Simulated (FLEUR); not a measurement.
Input and output of a self-consistent single point for InNi₃N (Pm-3m, 5 atoms in the cell) (FLEUR).

Method: LDA (Vosko-Wilk-Nusair), all-electron FLAPW (FLEUR), scalar-relativistic valence with spin-orbit coupling in second variation (FLEUR).

```
InNi3N
1.0
    3.83986     0.00000     0.00000
    0.00000     3.83986     0.00000
    0.00000     0.00000     3.83986
In Ni N
1 3 1
Direct
  0.00000   0.00000   0.00000
  0.50000   0.50000   0.00000
  0.00000   0.50000   0.50000
  0.50000   0.00000   0.50000
  0.50000   0.50000   0.50000
```

Reference input (self-consistent single point, DFT, LDA (Vosko-Wilk-Nusair), all-electron FLAPW (FLEUR), scalar-relativistic valence): Kmax = 4.7 1/bohr; GmaxXC = 18.8 1/bohr; xcFunctional = vwn; jspins = 1; l_soc = F; mode = gauss; fermiSmearingEnergy = 0.00367493 Htr; mesh (inpgen div1-3) = 9 9 9; inpgen gamma flag = false; Gmax = 18.8 1/bohr; numbands = 0; maxIterBroyd = 40. This run's input differs from it in these lines:

```diff
@@ -19,2 +19,3 @@
 &kpt div1=9 div2=9 div3=9 /
+&soc 0.0 0.0 /
 &end /
@@ -32,5 +33,5 @@
       <magnetism jspins="1"/>
-      <soc l_soc="F" theta="0.0" phi="0.0" spav="F"/>
+      <soc l_soc="T" theta="0.0" phi="0.0" spav="F"/>
       <expertModes spex="0" secvar="F"/>
-      <geometryOptimization l_f="T" forcealpha="1.0" forcemix="BFGS" epsdisp="0.00001" epsforce="0.00001"/>
+      <geometryOptimization l_f="F" forcealpha="1.0" forcemix="BFGS" epsdisp="0.00001" epsforce="0.00001"/>
       <ldaU l_linMix="F" mixParam="0.05" spinf="1.0"/>
@@ -97,2 +98,5 @@
          <relPos label="                   2">1.000/2.000 1.000/2.000 .0000000000</relPos>
+         <force calculate="T" relaxXYZ="TTT"/>
+      </atomGroup>
+      <atomGroup species="Nickel (Ni)">
          <relPos label="                   3">.0000000000 1.000/2.000 1.000/2.000</relPos>
```

Output (repeated stretches shortened):

```
 Iteration:     1   Distance:      28.03316954 me/bohr^3
 Iteration:     2   Distance:      23.03523001 me/bohr^3
 Iteration:     3   Distance:      16.07944012 me/bohr^3
 Iteration:     4   Distance:       8.80212851 me/bohr^3
 Iteration:     5   Distance:       8.38317016 me/bohr^3
   [... 11 lines left out ...]
 Iteration:    17   Distance:       0.00025857 me/bohr^3
 Iteration:    18   Distance:       0.00003924 me/bohr^3
 Iteration:    19   Distance:       0.00001651 me/bohr^3
 Iteration:    20   Distance:       0.00000565 me/bohr^3
 Run finished successfully
 Stop message:
   all done

[file out, last iteration]
             iter=     20
[...]
          total density-effective poten   -1.7011144151E+04
          total charge density-energy d   -3.4487423484E+02
 Updated energy parameters for spin:           1
[...]
 fermi energy and band-weighting factors:
   [... 23 lines left out ...]

[...]
FERMIE:
          first approx. to ef    (T=0)  :   0.443883 htr   (energy of the highest occ. eigenvalue)
          number of occ. states  (T=0)  :       6931
          first approx. to seigv (T=0)  : -46.853465 htr
          sum of weights of occ. states :  66.000000
          sum of semicore charge        :   0.000000 e
          fermi energy=   0.44419 har   work function= -12.08690 ev
          number of valence electrons= 132.00000
   [... lines left out ...]
     k-point=    7
   [... 10 lines left out ...]
     k-point=    8
   [... 10 lines left out ...]
     k-point=    9
   [... 10 lines left out ...]
     k-point=   10
   [... 10 lines left out ...]
     k-point=   11
   [... 10 lines left out ...]
     k-point=   12
   [... 10 lines left out ...]
     k-point=   13
   [... 10 lines left out ...]
     k-point=   14
   [... 10 lines left out ...]
     k-point=   15
   [... 9 lines left out ...]
```

The run converged in 20 iterations. 

The starting cell comes from a database of computed structures (which also holds hypothetical and non-ambient phases and stackings), without a prior relaxation at this level. Values depend on the basis (sphere radii, cutoffs, local orbitals), which need not be converged.

Cost on one core of a shared machine: roughly 10 min.
